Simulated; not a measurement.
Rb2TiCl6 (Fm-3m, No. 225, 9 atoms in the cell; start COD 1010193)

Level of theory: PBEsol (plane waves, PAW).

Run with plane-wave cutoff 520 eV, 6×6×6 k mesh, Fermi–Dirac smearing 0.01 eV, no spin polarisation, scalar-relativistic PAW data made under PBE.

Cell (relaxed at this level):

```
Rb2TiCl6
1.0
    0.00000     4.95353     4.95353
    4.95353     0.00000     4.95353
    4.95353     4.95353     0.00000
Rb Ti Cl
2 1 6
Direct
  0.75000   0.75000   0.75000
  0.25000   0.25000   0.25000
  0.00000   0.00000   0.00000
  0.76411   0.76411   0.23589
  0.23589   0.23589   0.76411
  0.76411   0.23589   0.76411
  0.23589   0.76411   0.23589
  0.23589   0.76411   0.76411
  0.76411   0.23589   0.23589
```

```
Property                           Result
------------  ---------------------------
band gap      2.12 eV (on the SCF k mesh)
Γ–Γ gap                           2.18 eV
bulk modulus                     13.2 GPa
```

Note: the relaxation could not lower the start's symmetry, so the cell can be a saddle point above a distorted one; the bulk modulus is −V dP/dV from two relaxed cells at ±2 % in volume.

Spin–orbit coupling is not included.

Static lattice: no zero-point or thermal effects.

It cost about 70 core-seconds (a rough figure) of CPU time.

The program is a code for electronic structure.
